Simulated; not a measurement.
Base system: Cu₃N (space group Pm-3m, No. 221).

```
Cu3N
1.0
    3.82686     0.00000     0.00000
    0.00000     3.82686     0.00000
    0.00000     0.00000     3.82686
Cu N
3 1
Direct
  0.50000   0.00000   0.00000
  0.00000   0.50000   0.00000
  0.00000   0.00000   0.50000
  0.00000   0.00000   0.00000
```

Cartesian axes are those of the cell as printed.

Computed with Kohn–Sham DFT with the PBE functional, run with PAW and 420 eV plane waves, without spin-orbit coupling.

For the base:

The pressure is 0.00 GPa and the band gap comes out as 0.22 eV.

Now apply this change: uniaxial strain ε_zz = −0.60 %, all other strain components held at zero; the atoms relax in the strained cell.

How does this affect the pressure, electron mass, band gap and energy relative to the base?

The pressure (mean of the normal stresses, compression positive) goes from zero to 0.72 GPa; the electron mass hardly changes, staying at about 2.4 mₑ along z and 0.15 mₑ across (at M, k = (½, ½, 0)), as in the unstrained base; the band gap decreases by 0.02 eV to 0.20 eV; the energy rises by 0.4 meV/atom.

Effective masses come from finite differences of ±0.01 Å⁻¹. Whether these cells are dynamically stable was not tested. All final runs are without spin polarisation. The zero or small gap of Cu3N can change with the level of theory.
